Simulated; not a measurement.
Start from YN in the rock salt structure (space group Fm-3m, No. 225; a = 4.856 Å).

The change: hydrostatic tension (pressure −1 GPa).

Levels (PAW): PBEsol (420 eV, without spin-orbit coupling); PBEsol+SOC (420 eV, with spin-orbit coupling).

The geometry is relaxed with PBEsol.

```
Quantity                                   Result
----------------------------  -------------------
PBEsol smallest direct gap                0.47 eV
PBEsol valence-band top at Γ  0.00, 0.00, 0.00 eV
PBEsol pressure                         -0.99 GPa
```

What does PBEsol+SOC give at this geometry for the smallest direct gap, valence-band top at Γ, hole mass and pressure?

The smallest direct gap drops by 0.05 eV to 0.42 eV; the valence-band top at Γ (three highest Kramers pairs, from the VBM) changes from 0.00, 0.00, 0.00 eV to 0.00, 0.00, -0.06 eV; the hole mass (degenerate bands, along [100]) comes out as 0.22, 1.0 mₑ (at Γ); the pressure stays essentially unchanged (-0.99 GPa against -1.00 GPa). The threefold valence maximum splits by Δso ≈ 0.06 eV.

Single points use the geometry relaxed with PBEsol. The spin-orbit shifts are approximate. Load acts through the strain it causes; cell and atoms are relaxed under it. Effective masses come from finite differences of ±0.01 Å⁻¹. Stability against distortions was not tested. The base started in P3_121 and relaxed to Fm-3m at this level. A zero or small gap of YN can be the functional's error rather than a property of the material.
